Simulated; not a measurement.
**Pressure series in CsPbBr3**

Start from CsPbBr₃ in the cubic perovskite structure (space group Pm-3m, No. 221; a = 6.003 Å).

Cell and atoms are relaxed at each pressure.

Method: Kohn–Sham DFT with the PBE functional, run with PAW and 420 eV plane waves, without spin-orbit coupling.

```
P (GPa)  V (Å³/atom)
-------  -----------
-2.00         50.569
-1.00         46.045
0.30          42.582
0.71          41.770
1.52          40.353
3.00          38.306
5.01          36.206
7.50          34.240
10.00         32.693
```

Task: Fit a third-order Birch–Murnaghan equation of state.

Result: Least squares on P(V) = (3B₀/2)[(V₀/V)^(7/3) − (V₀/V)^(5/3)]·[1 + (3/4)(B₀′ − 4)((V₀/V)^(2/3) − 1)] gives V₀ = 43.28 Å³/atom, B₀ = 18 GPa and B₀′ = 4.6.

Between the base and pressure 1.5 GPa the gap moves from 1.78 eV to 1.52 eV, a mean slope of -180 meV/GPa.

With Pb present, leaving out spin-orbit coupling can change the band edges. Load acts through the strain it causes; cell and atoms are relaxed under it. Stability against distortions was not tested. No other phases were tried under pressure. Many cubic perovskites are stable only at high temperature; tilts and polar distortions were not tested. This is not the structure that CsPbBr3 has at room temperature and ambient pressure.
